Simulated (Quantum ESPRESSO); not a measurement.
Density of states of HfO2 (Pca2_1, 12 atoms in the cell).

```yaml
crystal:
  lattice:
    - [5.30703, 0.00000, 0.00000]
    - [0.00000, 5.11331, 0.00000]
    - [0.00000, 0.00000, 5.12239]
  atoms:
    - { symbol: Hf, position: [0.03000, 0.26700, 0.25000] }
    - { symbol: Hf, position: [0.97000, 0.73300, 0.75000] }
    - { symbol: Hf, position: [0.53000, 0.73300, 0.25000] }
    - { symbol: Hf, position: [0.47000, 0.26700, 0.75000] }
    - { symbol: O, position: [0.36100, 0.06800, 0.10600] }
    - { symbol: O, position: [0.63900, 0.93200, 0.60600] }
    - { symbol: O, position: [0.86100, 0.93200, 0.10600] }
    - { symbol: O, position: [0.13900, 0.06800, 0.60600] }
    - { symbol: O, position: [0.22900, 0.53700, 0.00000] }
    - { symbol: O, position: [0.77100, 0.46300, 0.50000] }
    - { symbol: O, position: [0.72900, 0.46300, 0.00000] }
    - { symbol: O, position: [0.27100, 0.53700, 0.50000] }
```

Method of the run: PBE, PSlibrary PAW (PBE) pseudopotentials (plane waves; Quantum ESPRESSO).

SCF settings: ecutwfc = 55 Ry; ecutrho = 330 Ry; occupations = smearing; smearing = gauss; degauss = 0.019992 Ry; potentials = {Hf: Hf.pbe-spn-kjpaw_psl.1.0.0.UPF, O: O.pbe-n-kjpaw_psl.0.1.UPF}; K_POINTS = automatic 3 3 3 0 0 0; conv_thr = 1e-10 Ry; mixing_beta = 0.3. Keys of the DOS step: nscf.calculation = nscf; nscf.verbosity = high; nscf.occupations = tetrahedra; nscf.nbnd = 60; nscf.startingwfc = random; nscf.diago_thr_init = 1e-06; nscf.diagonalization = cg; nscf.K_POINTS = automatic 5 5 5 0 0 0; dos.x.fildos = dos.dat; dos.x.Emin = -15 eV; dos.x.Emax = 30 eV; dos.x.DeltaE = 0.1 eV.

The starting cell was generated: these elements placed on a structure prototype, without a prior relaxation; it need not be a known phase or ordering of this composition. Its lattice was rescaled by a random factor within 2.5 % of one. Spin-orbit coupling is off.

Total DOS (both spins), as means of the tabulated values in each energy bin; the zero is the program's Fermi level or highest filled level, and the curve is cut to this window:

```
E (eV)  states/eV/cell
------  --------------
-7.75             5.95
-7.25             13.2
-6.75             7.01
-6.25             8.67
-5.75             9.21
-5.25             7.83
-4.75             11.3
-4.25             13.0
-3.75             10.2
-3.25             9.55
-2.75             0.06
-2.25             0.00
-1.75             0.00
-1.25             0.00
-0.75             0.00
-0.25             0.00
0.25              0.00
0.75              0.00
1.25              1.26
1.75              7.72
2.25              8.66
2.75              10.4
3.25              7.55
```

The gap on the 5 5 5 mesh of the DOS step is 4.29 eV.
